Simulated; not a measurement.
diamond-type C, (110) cell, strained to BN -3.0% (held in plane at the lattice of BN strained by -3 %): strain -1.56 and -1.56 % in plane, +0.23 % along the normal after relaxing.

```
CELL_PARAMETERS angstrom
      2.48615     0.00000     0.00000
      0.00000     3.51596     0.00000
      0.00000     0.00000     2.53135
ATOMIC_POSITIONS crystal
  C  0.00000 0.99971 0.00000
  C  0.50000 0.25029 0.00000
  C  0.50000 0.49971 0.50000
  C  0.00000 0.75029 0.50000
```

Methods: PBE (plane waves to 420 eV, PAW); r2SCAN (plane waves to 500 eV, PAW); HSE06 (plane waves to 420 eV, PAW). Geometries and values that name no level are of the first. No spin–orbit coupling; PBE gaps are too small against experiment. Its k-point mesh 12×9×12, Fermi–Dirac width 0.01 eV. HSE06 ran on meshes of its own (8×6×8); its edges and gaps are taken over the mesh and over extra points off it, mostly where PBE has its edges.

All levels ran on one geometry.

| level | mesh | gap (eV) | valence edge over the mean potential (eV) | conduction edge (eV) |
|---|---|---|---|---|
| PBE | 12×9×12 | 3.92 | 11.67 | 15.60 |
| r2SCAN | 12×9×12 | 4.13 | 11.65 | 15.78 |
| HSE06 | 8×6×8 | … | … | … |

Complete the blanks.


- HSE06, gap (eV): 5.07
- HSE06, valence edge over the mean potential (eV): 11.05
- HSE06, conduction edge (eV): 16.12
